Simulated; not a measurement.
Input and output of a self-consistent single point for TiO2 (Pbca, 24 atoms in the cell) (unnamed code)

Method: PBE, PAW files (plane waves; the unnamed code).

Input as run:

Unnamed-code input:
```yaml
# TiO2
crystal:
  lattice:
    - [5.211424, 0.000000, 0.000000]
    - [0.000000, 9.305450, 0.000000]
    - [0.000000, 0.000000, 5.525175]
  atoms:
    - { symbol: Ti, position: [0.137910, 0.371030, 0.402580] }
    - { symbol: Ti, position: [0.862090, 0.628970, 0.597420] }
    - { symbol: Ti, position: [0.362090, 0.628970, 0.902580] }
    - { symbol: Ti, position: [0.637910, 0.371030, 0.097420] }
    - { symbol: Ti, position: [0.637910, 0.128970, 0.597420] }
    - { symbol: Ti, position: [0.362090, 0.871030, 0.402580] }
    - { symbol: Ti, position: [0.862090, 0.871030, 0.097420] }
    - { symbol: Ti, position: [0.137910, 0.128970, 0.902580] }
    - { symbol: O, position: [0.464710, 0.269710, 0.389990] }
    - { symbol: O, position: [0.535290, 0.730290, 0.610010] }
    - { symbol: O, position: [0.035290, 0.730290, 0.889990] }
    - { symbol: O, position: [0.964710, 0.269710, 0.110010] }
    - { symbol: O, position: [0.964710, 0.230290, 0.610010] }
    - { symbol: O, position: [0.035290, 0.769710, 0.389990] }
    - { symbol: O, position: [0.535290, 0.769710, 0.110010] }
    - { symbol: O, position: [0.464710, 0.230290, 0.889990] }
    - { symbol: O, position: [0.816630, 0.010480, 0.851190] }
    - { symbol: O, position: [0.183370, 0.989520, 0.148810] }
    - { symbol: O, position: [0.683370, 0.989520, 0.351190] }
    - { symbol: O, position: [0.316630, 0.010480, 0.648810] }
    - { symbol: O, position: [0.316630, 0.489520, 0.148810] }
    - { symbol: O, position: [0.683370, 0.510480, 0.851190] }
    - { symbol: O, position: [0.183370, 0.510480, 0.648810] }
    - { symbol: O, position: [0.816630, 0.489520, 0.351190] }
basis:
  ecutwfc: 30.9 Ry
kpoints:
  mp_grid: { grid: [5, 3, 5] }
hamiltonian:
  xc: pbe
  pseudopotentials: { paw: { folder: ./paw }, kind: paw }
scf:
  occupations: { method: gaussian, width: 0.0037 Ry }
output:
  forces: true
  eigenvalues: true
  stress: true
```

Output (repeated stretches shortened):

```
WARN dft: RAYON_NUM_THREADS=1 ignored (pool sized by the plan → 1); use --threads N
Pseudopotentials: kind: paw
Pseudopotential: Ti, paw, valence charge 12
Pseudopotential: O, paw, valence charge 6
Crystal: 24 atoms, lattice volume = 267.941 Å³
Basis set: ecut = 420.4159175005146 eV, 5245 PW (Γ), exchange–correlation on 72×128×80 points (8 copies of the dense FFT grid, shifted against one another)
Bands: 120, of which v1, the nominal top of the filled ones, is band 96 counted from 1 (95 counted from 0)
Symmetry: 8 space group operations
Space group: Pbca (ITA 61), of the structure as read, at distance tolerance 6.4e-5 Å
k-points: 18 of 75
Initial density: superposition of atomic densities (chi_scale 0.1, normalization cell, long waves kept (reshape's long-wave potential 0.01 eV rms))
Initial wavefunctions: pseudopotential atomic-orbital guess
Eigensolver: davidson
Functional: x = pbe(κ = 0.804, μ = 0.2195149727645171), c = pbe(β = 0.06672455060314922)
SCF iter   1: F=—  HF=-29110.289354 eV  |F-HF|=—  |Δ(HF+E_count)|=         —  Δρ=5.75e-2  dr2=8.93e0  ethr=3.10e-3  ⟨swp⟩=4.9  Hψ=7305  notcnv=0
all-band conjugate gradients solve this SCF's bands
preconditioner: auto → Resta (q_TF=auto, 2.581 Å⁻¹)
SCF iter   2: F=—  HF=-29109.669580 eV  |F-HF|=—  |Δ(HF+E_count)|=   6.20e-1  Δρ=3.19e-2  dr2=2.73e0  ethr=3.10e-3  ⟨swp⟩=2.9  Hψ=3711  notcnv=0  defer=273
SCF iter   3: F=—  HF=-29109.569597 eV  |F-HF|=—  |Δ(HF+E_count)|=   1.00e-1  Δρ=7.15e-3  dr2=1.92e-1  ethr=1.42e-3  ⟨swp⟩=2.4  Hψ=2985  notcnv=0  defer=273
SCF iter   4: F=—  HF=-29109.606000 eV  |F-HF|=—  |Δ(HF+E_count)|=   3.64e-2  Δρ=2.26e-3  dr2=1.78e-2  ethr=9.98e-5  ⟨swp⟩=2.0  Hψ=3185  notcnv=0  defer=273
SCF iter   5: F=—  HF=-29109.617598 eV  |F-HF|=—  |Δ(HF+E_count)|=   1.16e-2  Δρ=5.85e-4  dr2=9.80e-4  ethr=9.29e-6  ⟨swp⟩=2.0  Hψ=2751  notcnv=0  defer=273
SCF iter   6: F=—  HF=-29109.618387 eV  |F-HF|=—  |Δ(HF+E_count)|=   7.88e-4  Δρ=2.07e-4  dr2=9.68e-5  ethr=5.10e-7  ⟨swp⟩=2.0  Hψ=3039  notcnv=0  defer=273
SCF iter   7: F=—  HF=-29109.618899 eV  |F-HF|=—  |Δ(HF+E_count)|=   5.12e-4  Δρ=7.65e-5  dr2=1.71e-5  ethr=5.04e-8  ⟨swp⟩=2.0  Hψ=3312  notcnv=0  defer=273
SCF iter   8: F=—  HF=-29109.618906 eV  |F-HF|=—  |Δ(HF+E_count)|=   6.68e-6  Δρ=2.23e-5  dr2=1.46e-6  ethr=8.92e-9  ⟨swp⟩=2.0  Hψ=2752  notcnv=0  defer=273
SCF iter   9: F=-29109.618906 eV  HF=-29109.618906 eV  |F-HF|=1.92e-9  |Δ(HF+E_count)|=   5.81e-7  Δρ=4.75e-6  dr2=9.90e-8  ethr=5.21e-11  ⟨swp⟩=9.2  Hψ=10942  notcnv=0
SCF 1 converged in 9 iterations: F = -29109.618906 eV  dr2 = 9.90e-8
SCF converged after 9 iterations
Free energy (F): -29109.618906 eV
Harris-Foulkes:  -29109.618906 eV  (|F-HF|=1.92e-9)
Internal energy: -29109.618906 eV  (E = F + TS)
E sigma→0 (E₀):  -29109.618906 eV
Fermi energy:    8.779009 eV
--- Per-component energies (eV) ---
  E_band       = -1772.065009
  E_kinetic    = 4909.352655
  E_local      = -13694.930596  (includes V_loc(G=0)·N_el)
  E_nonlocal   = 1289.065457
  E_hartree    = 5198.925098
  E_xc         = -2077.342803
  E_vxc        = -2628.485996  (∫ρ·V_xc dr)
  E_paw        = -10916.025454  (= ΣΔE_a)
  E_vpaw       = -2044.917075  (= ΣTr[D̂ρ^β])
  E_aug_tail   = 0.011702  (compensation charges beyond the density's cutoff)
  E_ewald      = -13818.674966
  E_smearing   = -0.000000  (= −TS)
  E_closure    = 0.000000  (closes the sum)
  Σ components = -29109.618906   (vs F -29109.618906, Δ=0.00e0)
--- Forces (eV/Å), atoms counted from 1 ---
  atom   1  Ti     0.02965622     0.10354121     0.13951933
  atom   2  Ti    -0.02965622    -0.10354121    -0.13951933
  atom   3  Ti    -0.02965622    -0.10354121     0.13951933
  atom   4  Ti     0.02965622     0.10354121    -0.13951933
  atom   5  Ti     0.02965622    -0.10354121    -0.13951933
  atom   6  Ti    -0.02965622     0.10354121     0.13951933
  atom   7  Ti    -0.02965622     0.10354121    -0.13951933
  atom   8  Ti     0.02965622    -0.10354121     0.13951933
  atom   9  O     -0.07549601     0.05385853     0.05263771
  atom  10  O      0.07549601    -0.05385853    -0.05263771
  atom  11  O      0.07549601    -0.05385853     0.05263771
  atom  12  O     -0.07549601     0.05385853    -0.05263771
  atom  13  O     -0.07549601    -0.05385853    -0.05263771
  atom  14  O      0.07549601     0.05385853     0.05263771
  atom  15  O      0.07549601     0.05385853    -0.05263771
  atom  16  O     -0.07549601    -0.05385853     0.05263771
  atom  17  O      0.14247744    -0.02804703     0.16684006
  atom  18  O     -0.14247744     0.02804703    -0.16684006
  atom  19  O     -0.14247744     0.02804703     0.16684006
  atom  20  O      0.14247744    -0.02804703    -0.16684006
  atom  21  O      0.14247744     0.02804703    -0.16684006
  atom  22  O     -0.14247744    -0.02804703     0.16684006
  atom  23  O     -0.14247744    -0.02804703    -0.16684006
  atom  24  O      0.14247744     0.02804703     0.16684006
  max |Σ_I F_I| component: 2.78e-17 eV/Å
--- Stress (GPa, compression-positive) ---
       -4.254546      -0.000000       0.000000
       -0.000000      -4.213854      -0.000000
        0.000000      -0.000000      -3.865585
  P = ⅓ Tr σ = -4.1113 GPa (-41.113 kbar)
  The stress holds the Pulay correction. Without it, at fixed plane waves, as pw.x and ABINIT print it: P = -4.5223 GPa
--- Band table (eV; the first three rows and the last of 18) ---
  k-point 0: bands = ["-48.9117", "-48.9041", "-48.8929", "-48.8853", "-48.8842", "-48.8841", "-48.8680", "-48.8678", "-25.3254", "-25.2926", "-25.2887", "-25.2840", "-25.2629", "-25.2309", "-25.2185", "-25.1821", "-25.1582", "-25.1480", "-25.1466", [...]
  k-point 1: bands = ["-48.9101", "-48.9035", "-48.8952", "-48.8919", "-48.8814", "-48.8784", "-48.8689", "-48.8686", "-25.3232", "-25.2986", "-25.2903", "-25.2803", "-25.2644", "-25.2188", "-25.2084", "-25.1967", "-25.1592", "-25.1504", "-25.1484", [...]
  k-point 2: bands = ["-48.9057", "-48.9017", "-48.8993", "-48.8988", "-48.8765", "-48.8737", "-48.8720", "-48.8704", "-25.3160", "-25.3019", "-25.2981", "-25.2940", "-25.2291", "-25.2150", "-25.2112", "-25.1926", "-25.1763", "-25.1569", "-25.1544", [...]
  k-point 17: bands = ["-48.8983", "-48.8972", "-48.8955", "-48.8955", "-48.8794", "-48.8783", "-48.8770", "-48.8769", "-25.3051", "-25.2997", "-25.2961", "-25.2899", "-25.2464", "-25.2443", "-25.2383", "-25.2202", "-25.1528", "-25.1502", [...]
```

The run converged in 9 iterations.

The starting cell comes from a database of computed structures (which also holds hypothetical and non-ambient phases and stackings), without a prior relaxation at this level. Its lattice was rescaled by a random factor within 2.5 % of one. With a pressure of about -4 GPa the cell is away from its equilibrium volume at this level. The unnamed code's pressure includes its estimate of the finite-basis (Pulay) stress.
